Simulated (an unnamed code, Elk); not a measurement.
An unnamed-code input for a self-consistent single point of SrBrF (P1, 6 atoms in the cell) (DFT, PBEsol, plane waves, PAW files made with PBE):

Unnamed-code input:
```yaml
# SrBrF
crystal:
  lattice:
    - [4.223930, 0.000000, 0.000000]
    - [0.000000, 4.223930, 0.000000]
    - [0.000000, 0.000000, 7.381590]
  atoms:
    - { symbol: Sr, position: [-0.014538, 0.498389, 0.810233] }
    - { symbol: Sr, position: [0.474006, -0.006416, 0.189369] }
    - { symbol: Br, position: [0.506593, -0.014075, 0.646349] }
    - { symbol: Br, position: [0.014181, 0.510988, 0.353868] }
    - { symbol: F, position: [0.513967, 0.504759, -0.004629] }
    - { symbol: F, position: [0.005791, 0.006356, 0.004811] }
kpoints:
  mp_grid: { grid: [4, 4, 2] }
hamiltonian:
  xc: pbesol
  pseudopotentials: { paw: { folder: ./paw }, kind: paw }
scf:
  occupations: { method: fixed }
output:
  forces: true
  eigenvalues: true
  stress: true
```

Q: Give the Elk input for the same structure, mesh, smearing and functional.

A: This is the input that was run; spellings and numerical settings could be chosen otherwise.

```
tasks
  0

xctype
  22

rgkmax
  7.0

rmtscf
  0.92

stype
  0

swidth
  0.0001

scale
  7.98207087

avec
    1.0000000000    0.0000000000    0.0000000000
    0.0000000000    1.0000000000    0.0000000000
    0.0000000000    0.0000000000    1.7475644719

atoms
  3   : nspecies
  'Sr.in'   : spfname
  2   : natoms; atposl, bfcmt below
  -0.0145380000  0.4983890000  0.8102330000    0.0 0.0 0.0
  0.4740060000  -0.0064160000  0.1893690000    0.0 0.0 0.0
  'Br.in'   : spfname
  2   : natoms; atposl, bfcmt below
  0.5065930000  -0.0140750000  0.6463490000    0.0 0.0 0.0
  0.0141810000  0.5109880000  0.3538680000    0.0 0.0 0.0
  'F.in'   : spfname
  2   : natoms; atposl, bfcmt below
  0.5139670000  0.5047590000  -0.0046290000    0.0 0.0 0.0
  0.0057910000  0.0063560000  0.0048110000    0.0 0.0 0.0

ngridk
  4 4 2
```

Basis settings and potentials, where a program has them, do not carry over. This input uses DFT, PBEsol, all-electron FP-LAPW, Elk's shipped species files, default APW+lo basis.

The starting cell comes from a database of computed structures (which also holds hypothetical and non-ambient phases and stackings), without a prior relaxation at this level. Its atoms were displaced at random from the sites of space group no. 129.
